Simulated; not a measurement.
Surface energy of the (100) surface of LaB6 in its 1x1 cell (cut with top plane B, bottom plane 4 B), outermost plane spacing 0.83 Å in the ideal cut, worked from total energies, which count from the potentials' own zero.

These are PBE (plane waves to 420 eV, PAW) values and carry that method's errors.

Model: 49-atom slab, B42La7, 27.8 Å thick at the start, 9x9x1 mesh, Fermi-Dirac 0.1 eV, dipole correction, all atoms relaxed; start symmetry kept, larger cells not searched; no spin, no spin-orbit, no U.

| quantity | value |
|---|---|
| slab, B42La7 | -50319.2073 eV |
| bulk cell, B6La, on the slab's in-plane mesh | -7189.5037 eV |
| area of one face | 17.265 Å² |

### Question
What surface energy follows, as the mean over the slab's two faces?

### Answer
the slab holds N = 7 bulk cells, so E(slab) − N·E(bulk) = 7.319 eV. Divided by 2A = 34.53 Å² this is 212.0 meV/Å², and with 1 eV/Å² = 16.02 J/m², γ = 3.40 J/m².
